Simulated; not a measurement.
Cell and atoms of amorphous Ge$_{28}$Se$_{28}$N$_{3}$:

```
CELL_PARAMETERS angstrom
     11.15751     0.28278    -0.72594
      0.28278    11.38948     0.00282
     -0.72594     0.00282    11.53094
ATOMIC_POSITIONS crystal
  Ge 0.68925 0.36987 0.39649
  Ge 0.92300 0.63652 0.14798
  Ge 0.11590 0.88252 0.04022
  Ge 0.41090 0.38890 0.70642
  Ge 0.84750 0.34027 0.94366
  Ge 0.38416 0.36491 0.37191
  Ge 0.74416 0.78007 0.57246
  Ge 0.98358 0.68604 0.76683
  Ge 0.38356 0.10446 0.66831
  Ge 0.51362 0.13455 0.96815
  Ge 0.64596 0.10913 0.75303
  Ge 0.64813 0.53437 0.15671
  Ge 0.97213 0.00626 0.65620
  Ge 0.95009 0.29515 0.22913
  Ge 0.03383 0.90876 0.32475
  Ge 0.09907 0.37702 0.81542
  Ge 0.47958 0.90765 0.85488
  Ge 0.23180 0.10335 0.89496
  Ge 0.38828 0.69165 0.17724
  Ge 0.77982 0.93988 0.95458
  Ge 0.74035 0.63346 0.34976
  Ge 0.45008 0.56635 0.46951
  Ge 0.14545 0.45273 0.51432
  Ge 0.49864 0.05428 0.37392
  Ge 0.83033 0.02671 0.35740
  Ge 0.33727 0.37689 0.06190
  Ge 0.15932 0.22555 0.34286
  Ge 0.33524 0.72103 0.68962
  Se 0.46289 0.88915 0.62405
  Se 0.26370 0.50711 0.82665
  Se 0.24387 0.65299 0.48048
  Se 0.86917 0.10050 0.82800
  Se 0.00611 0.03275 0.12972
  Se 0.09830 0.33624 0.01804
  Se 0.77902 0.54960 0.00190
  Se 0.07175 0.67787 0.02502
  Se 0.30280 0.89009 0.16701
  Se 0.52675 0.57756 0.68454
  Se 0.97411 0.50069 0.31292
  Se 0.55586 0.24188 0.49469
  Se 0.14294 0.90045 0.83629
  Se 0.17435 0.04367 0.45036
  Se 0.49405 0.63779 0.01938
  Se 0.87815 0.23337 0.42321
  Se 0.26999 0.52579 0.20931
  Se 0.77347 0.77289 0.79270
  Se 0.13592 0.20686 0.69988
  Se 0.52221 0.73441 0.35628
  Se 0.73656 0.00100 0.53746
  Se 0.97137 0.76769 0.55469
  Se 0.33125 0.19525 0.22234
  Se 0.64554 0.03846 0.22275
  Se 0.60737 0.33265 0.18407
  Se 0.79418 0.79196 0.20716
  Se 0.89869 0.45100 0.74864
  Se 0.59145 0.31339 0.85581
  N  0.38920 0.07098 0.83815
  N  0.23984 0.34241 0.44009
  N  0.61968 0.01432 0.89402
```

All values below come from PBE-D3(BJ), scalar-relativistic without spin-orbit coupling, PAW (unnamed code default set, large-core Se) (plane waves to 420 eV). Neutral PBE cell, which sets geometry, pressure and energy: sampling: a 2×2×2 Γ-centred mesh; Fermi-Dirac width 0.05 eV; collinear spin, started from a total moment of 1 μB.

A CHGNet melt-quench gave the starting glass, which DFT then relaxed. N atoms were pushed apart under 1.9 Å during the dynamics, to hinder bonds among them. The hot cell started wider than the set density and was brought back towards it in steps. It is the lowest in DFT energy of 3 quenches. It is a model cell: composition and starting density were chosen by hand, and all elements were melted together. The geometry includes D3(BJ) dispersion. Its density started from a set value of 4.92 and ended at 4.88 g/cm³. Cooling (nominally 120 K/ps over its main leg) ran many orders faster than in experiment, which tends to leave more defects and strain. A cell of this size samples the disorder only roughly. Volume and shape were free in the relaxation.

Problem. Give the pressure and the spacing of the highest filled and lowest empty levels.

Solution. 
```json
{
 "Pressure on a 2×2×2 Γ-centred mesh": "0.07 GPa",
 "Largest force and stress component on that mesh (the relaxation ran on one k-point at (1/4, 1/4, 1/4))": "0.09 eV/Å and 0.1 GPa",
 "Gap on a 2×2×2 Γ-centred mesh (PBE)": "none (a half-filled band crosses the Fermi energy)",
 "net_moment": "0.00 μB"
}
```

The cell has an odd number of electrons (575) and the starting moment died away, so one band stays half filled in both spins. A spin-polarised state with a split level isn't ruled out. A closed spacing in one fast-quenched cell at PBE doesn't show the material to be a metal.
